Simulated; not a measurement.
# CsSnBr₃ (Pm-3m, No. 221, 5 atoms in the cell; start mp-27214)

Level of theory: r²SCAN0 (plane waves, PAW).

Numerical settings: plane-wave cutoff 520 eV, 4×4×4 k mesh, Fermi–Dirac smearing 0.01 eV, scalar-relativistic PAW data made under PBE.

Cell (relaxed with PBEsol):

CsSnBr$_{3}$ has the cubic space group Pm-3m (No. 221), the cubic perovskite structure, Pearson symbol cP5. Conventional cell: a = b = c = 5.7653 Å, α = β = γ = 90.00°. Cs on 1a has 12 Br at 4.077 Å (cuboctahedral). Sn on 1b has 6 Br at 2.883 Å (octahedral). Br on 3c sees 2 Sn at 2.883 Å and 4 Cs at 4.077 Å (octahedral). (Neighbours: up to the widest gap in distance over summed covalent radii, below 1.35, at either atom; cation-cation and far metal-metal contacts left out.)

```yaml
band_gap: 1.41 eV (on the SCF k mesh)
"Γ–Γ gap": 7.39 eV
```

Note: cell and atoms aren't relaxed at this level (pressure 0.9 GPa).

Spin–orbit coupling is not included.

A start named mp-… is a Materials Project structure, which need not be a measured phase.

The program is a code for electronic structure.
